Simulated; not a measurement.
Base system: MgTe in the zinc blende structure (space group F-43m, No. 216).

```cif
data_MgTe
_chemical_formula_sum 'Mg1 Te1'
_space_group_name_H-M_alt 'P 1'
_space_group_IT_number 1
_cell_length_a 4.60282
_cell_length_b 4.60282
_cell_length_c 4.60282
_cell_angle_alpha 60.000
_cell_angle_beta 60.000
_cell_angle_gamma 60.000
loop_
_space_group_symop_operation_xyz
  'x, y, z'
loop_
_atom_site_label
_atom_site_type_symbol
_atom_site_fract_x
_atom_site_fract_y
_atom_site_fract_z
_atom_site_occupancy
Mg1 Mg 0.00000 0.00000 0.00000 1
Te1 Te 0.25000 0.25000 0.25000 1
```

Calculations: PBE, PAW, 420 eV (no SOC).

For the base:

Lattice parameter a: 650.9 pm
Valley order: Γ 2.33 eV; X along ⟨100⟩ 2.88 eV; L along ⟨111⟩ 3.17 eV

Perturbation: a hydrostatic pressure of 2.1 GPa.

How does this affect the lattice parameter a and valley order?

The lattice parameter a falls by 11.9 pm (650.9 pm → 639.0 pm); the valley order (the lowest conduction-band minima on the path, energy above the VBM, named in the base's zone) changes from Γ 2.33 eV; X along ⟨100⟩ 2.88 eV; L along ⟨111⟩ 3.17 eV to Γ 2.58 eV; X along ⟨100⟩ 2.80 eV; L along ⟨111⟩ 3.31 eV.

Spin-orbit coupling, missing from the scalar runs, can matter with Te. The levels and masses belong to the bands next to the band gap. Load acts through the strain it causes; cell and atoms are relaxed under it. Stability against distortions was not tested. Tetrahedral semiconductors of this kind turn to denser phases somewhere between about 1 and 50 GPa; those were not computed, so compressed cells here can lie past the real transition.
